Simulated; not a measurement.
# The (011) surface of orthorhombic SnSe in its 1x1 cell (cut with top plane 2 Se + 2 Sn, bottom plane 2 Se + 2 Sn), outermost plane spacing 0.22 Å in the ideal cut (one of several cuts of this face)

Method: PBE with D3(BJ) dispersion (plane waves to 420 eV, PAW).

Model: 40-atom slab, Se20Sn20, 13.5 Å thick at the start, 4x3x1 mesh, Fermi-Dirac 0.025 eV, dipole correction, all atoms relaxed; held to the start's symmetry, so lower structures may exist; no spin, no spin-orbit, no U.

```yaml
surface energy (mean of both faces): 0.44 J/m^2
surface_energy_before_relaxation: 0.58 J/m²
ionisation potential (bulk valence edge below the top vacuum level): 4.48 eV
electron affinity (the ionisation potential less the bulk band gap): 4.04 eV
gap_of_the_slab_on_its_k_mesh: 0.79 eV
highest_filled_level_below_the_top_vacuum_level: 4.85 eV
energy_released_by_relaxation: 1.16 eV
cost: very roughly 110 core-minutes
```
